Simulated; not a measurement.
Defect: interstitial H in monoclinic ZrO2 with all lengths changed by +1 %, charge state +1. All values below come from PBE, PAW (plane waves to 420 eV).

Settings: 96 host sites, the strained lattice (strain from the relaxed PBE one, atoms relaxed), the Γ point alone, smearing 0.01 eV, spin-restricted, no image-charge correction. Static, classical nuclei. The charge state is imposed; whether it is stable for some Fermi level was not computed. Sites that were not tried may lie lower.

Barriers: single points on a 2×2×2 k-point mesh shifted by half a step at the bands' geometries.

Relaxed starting cell (atoms counted from 1):

```yaml
crystal:
  lattice:
    - [10.48246, 0.00000, 0.00000]
    - [0.00000, 10.58838, 0.00000]
    - [-1.82515, 0.00000, 10.71086]
  atoms:
    - { symbol: Zr, position: [0.13559, 0.22825, 0.35478] }
    - { symbol: Zr, position: [0.13755, 0.22702, 0.85532] }
    - { symbol: Zr, position: [0.13733, 0.72654, 0.35569] }
    - { symbol: Zr, position: [0.13526, 0.72751, 0.85729] }
    - { symbol: Zr, position: [0.63628, 0.22761, 0.35401] }
    - { symbol: Zr, position: [0.63621, 0.22623, 0.85544] }
    - { symbol: Zr, position: [0.63670, 0.72777, 0.35564] }
    - { symbol: Zr, position: [0.63576, 0.72842, 0.85538] }
    - { symbol: Zr, position: [0.36236, 0.27346, 0.14374] }
    - { symbol: Zr, position: [0.36301, 0.27375, 0.64426] }
    - { symbol: Zr, position: [0.36186, 0.77187, 0.14575] }
    - { symbol: Zr, position: [0.35461, 0.76249, 0.65011] }
    - { symbol: Zr, position: [0.86199, 0.27289, 0.14328] }
    - { symbol: Zr, position: [0.86466, 0.27660, 0.64523] }
    - { symbol: Zr, position: [0.86232, 0.77203, 0.14415] }
    - { symbol: Zr, position: [0.86351, 0.77203, 0.64504] }
    - { symbol: Zr, position: [0.36287, 0.47664, 0.39408] }
    - { symbol: Zr, position: [0.36341, 0.47629, 0.89543] }
    - { symbol: Zr, position: [0.35950, 0.98110, 0.38933] }
    - { symbol: Zr, position: [0.36158, 0.97663, 0.89750] }
    - { symbol: Zr, position: [0.86130, 0.47766, 0.39257] }
    - { symbol: Zr, position: [0.86131, 0.47756, 0.89431] }
    - { symbol: Zr, position: [0.86416, 0.97674, 0.39228] }
    - { symbol: Zr, position: [0.86279, 0.97717, 0.89548] }
    - { symbol: Zr, position: [0.13572, 0.02310, 0.10462] }
    - { symbol: Zr, position: [0.13576, 0.02288, 0.60593] }
    - { symbol: Zr, position: [0.13612, 0.52268, 0.10533] }
    - { symbol: Zr, position: [0.13505, 0.52111, 0.60455] }
    - { symbol: Zr, position: [0.63689, 0.02264, 0.10574] }
    - { symbol: Zr, position: [0.65389, 0.02783, 0.60538] }
    - { symbol: Zr, position: [0.63707, 0.52348, 0.10524] }
    - { symbol: Zr, position: [0.63703, 0.52375, 0.60442] }
    - { symbol: O, position: [0.03325, 0.08732, 0.42645] }
    - { symbol: O, position: [0.03111, 0.08859, 0.92641] }
    - { symbol: O, position: [0.03091, 0.58849, 0.42648] }
    - { symbol: O, position: [0.03039, 0.58870, 0.92736] }
    - { symbol: O, position: [0.53453, 0.08717, 0.42803] }
    - { symbol: O, position: [0.53096, 0.08766, 0.92758] }
    - { symbol: O, position: [0.53155, 0.58774, 0.42639] }
    - { symbol: O, position: [0.53124, 0.58847, 0.92593] }
    - { symbol: O, position: [0.46839, 0.41193, 0.07216] }
    - { symbol: O, position: [0.46849, 0.41202, 0.57336] }
    - { symbol: O, position: [0.46739, 0.91198, 0.07602] }
    - { symbol: O, position: [0.46272, 0.92830, 0.58830] }
    - { symbol: O, position: [0.96764, 0.41142, 0.07209] }
    - { symbol: O, position: [0.96830, 0.41219, 0.57111] }
    - { symbol: O, position: [0.96757, 0.91159, 0.07239] }
    - { symbol: O, position: [0.96788, 0.91152, 0.57231] }
    - { symbol: O, position: [0.46796, 0.33824, 0.32231] }
    - { symbol: O, position: [0.46859, 0.33761, 0.82243] }
    - { symbol: O, position: [0.46744, 0.83833, 0.32966] }
    - { symbol: O, position: [0.46531, 0.83674, 0.82499] }
    - { symbol: O, position: [0.96778, 0.33854, 0.32220] }
    - { symbol: O, position: [0.96957, 0.34014, 0.82222] }
    - { symbol: O, position: [0.96934, 0.83862, 0.32237] }
    - { symbol: O, position: [0.96781, 0.83775, 0.82358] }
    - { symbol: O, position: [0.03114, 0.16190, 0.17662] }
    - { symbol: O, position: [0.03267, 0.16262, 0.67670] }
    - { symbol: O, position: [0.03159, 0.66173, 0.17704] }
    - { symbol: O, position: [0.03178, 0.66109, 0.67753] }
    - { symbol: O, position: [0.53104, 0.16196, 0.17682] }
    - { symbol: O, position: [0.53159, 0.15768, 0.67679] }
    - { symbol: O, position: [0.53114, 0.66265, 0.17786] }
    - { symbol: O, position: [0.53008, 0.66689, 0.67338] }
    - { symbol: O, position: [0.22734, 0.36960, 0.48530] }
    - { symbol: O, position: [0.22755, 0.37122, 0.98504] }
    - { symbol: O, position: [0.23291, 0.86843, 0.48625] }
    - { symbol: O, position: [0.22607, 0.87103, 0.98668] }
    - { symbol: O, position: [0.72656, 0.37327, 0.48486] }
    - { symbol: O, position: [0.72636, 0.37107, 0.98459] }
    - { symbol: O, position: [0.72577, 0.87485, 0.48668] }
    - { symbol: O, position: [0.72625, 0.87120, 0.98510] }
    - { symbol: O, position: [0.27207, 0.12836, 0.01469] }
    - { symbol: O, position: [0.27508, 0.12596, 0.51539] }
    - { symbol: O, position: [0.27223, 0.62846, 0.01489] }
    - { symbol: O, position: [0.27150, 0.62492, 0.51544] }
    - { symbol: O, position: [0.77227, 0.12806, 0.01310] }
    - { symbol: O, position: [0.77817, 0.13172, 0.51344] }
    - { symbol: O, position: [0.77219, 0.62828, 0.01423] }
    - { symbol: O, position: [0.77229, 0.63049, 0.51378] }
    - { symbol: O, position: [0.27260, 0.12233, 0.26422] }
    - { symbol: O, position: [0.27374, 0.12026, 0.76463] }
    - { symbol: O, position: [0.27277, 0.62204, 0.26538] }
    - { symbol: O, position: [0.27342, 0.62308, 0.76414] }
    - { symbol: O, position: [0.77237, 0.12109, 0.26352] }
    - { symbol: O, position: [0.77497, 0.12375, 0.76264] }
    - { symbol: O, position: [0.77228, 0.62172, 0.26390] }
    - { symbol: O, position: [0.77054, 0.62283, 0.76369] }
    - { symbol: O, position: [0.22695, 0.37871, 0.23501] }
    - { symbol: O, position: [0.22802, 0.37917, 0.73523] }
    - { symbol: O, position: [0.22716, 0.88009, 0.23547] }
    - { symbol: O, position: [0.22458, 0.87808, 0.73601] }
    - { symbol: O, position: [0.72684, 0.37881, 0.23433] }
    - { symbol: O, position: [0.72743, 0.37963, 0.73487] }
    - { symbol: O, position: [0.72747, 0.87788, 0.23586] }
    - { symbol: O, position: [0.72848, 0.88137, 0.73516] }
    - { symbol: H, position: [0.43388, 0.00142, 0.63290] }
```
Cell charge +1.

End state 1 differs by these moves (Å; atoms that move under 0.08 Å are left out):

| atom | element | Δx | Δy | Δz |
|---|---|---|---|---|
| 8 | Zr | 0.12 | -0.11 | 0.03 |
| 12 | Zr | 0.08 | 0.09 | -0.11 |
| 20 | Zr | -0.12 | 0.11 | 0.05 |
| 30 | Zr | -0.15 | -0.04 | -0.04 |
| 44 | O | 0.10 | -0.19 | -0.16 |
| 52 | O | 0.17 | 0.16 | -0.04 |
| 64 | O | 0.01 | -0.06 | 0.07 |
| 92 | O | 0.10 | 0.02 | 0.03 |
| 97 | H | 0.76 | -0.84 | 1.82 |

Problem. What is the computed forward and backward barriers to end state 1 (PBE, PAW)?

Solution. forward 0.34 eV, backward 0.33 eV; at the saddle point atom 97 has neighbours O at 1.20, O at 1.26; Zr at 2.15 Å. The saddle point's order was not checked.

End state 2 differs by these moves (Å; atoms that move under 0.08 Å are left out):

```
atom  element     Δx     Δy     Δz
----  -------  -----  -----  -----
10         Zr  -0.12   0.09  -0.03
12         Zr   0.09   0.12  -0.05
30         Zr  -0.05  -0.15  -0.08
44          O   0.10  -0.14  -0.14
62          O  -0.14  -0.10   0.02
74          O  -0.04   0.07   0.00
86          O  -0.10  -0.03  -0.02
97          H   0.19   0.83   0.72
```

Problem. Give the forward and backward barriers to end state 2 at the level PBE, PAW.

Solution. forward 0.31 eV, backward 0.30 eV; at the saddle point atom 97 has neighbours O at 1.23, O at 1.25; Zr at 2.16 Å. The saddle point's order was not checked.
